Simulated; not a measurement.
The reference is AlN in the wurtzite structure (space group P6_3mc, No. 186).

```
CELL_PARAMETERS angstrom
      3.11381     0.00000     0.00000
     -1.55691     2.69664     0.00000
      0.00000     0.00000     4.98335
ATOMIC_POSITIONS crystal
  Al 0.33333 0.66667 0.00000
  Al 0.66667 0.33333 0.50000
  N  0.33333 0.66667 0.38200
  N  0.66667 0.33333 0.88200
```

Cartesian axes are those of the cell as printed.

Calculations: plane-wave PAW DFT at the PBEsol level (unnamed code 420 eV), no spin-orbit coupling.

The change: every lattice vector is stretched by 2.40 %, atoms relaxed at fixed cell.

Predict the stress tensor and what it implies for the stiffness.

Stress of the strained cell less that of the base (GPa, compression positive):
```
 -12.80    0.00    0.00
   0.00  -12.80    0.00
   0.00    0.00  -11.73
```

Then B = −ΔP/(ΔV/V₀) with ΔV/V₀ = 0.0737 gives secant stiffness values (nonlinear terms included at this strain): B (at held cell shape, above the free-shape value) ≈ 169 GPa.

As a check, the harmonic strain energy −½ V₀ Δσ:ε is 29 meV/atom; the computed energy rise is 32 meV/atom.

No phonon test of stability was made.
